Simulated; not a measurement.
**Energy of ZrSi (space group No. 187) less that of ZrSi (space group No. 63), by level of theory**

The No. 187 phase is a hypothetical WC-type structure; the No. 63 phase is of the CrB type. No measured value is used here.

```json
[
 {"level (code)": "PBE", "value (meV/atom)": "547"},
 {"level (code)": "PBEsol", "value (meV/atom)": "555"},
 {"level (code)": "PBE-D3(BJ)", "value (meV/atom)": "___"}
]
```

Task: Complete the blanks.

Result: 
- PBE-D3(BJ), value (meV/atom): 569

Each level is taken at its own relaxed cell. The program's density-functional and Hartree–Fock values are scalar-relativistic unless marked +SOC, with PAW data made under PBE.
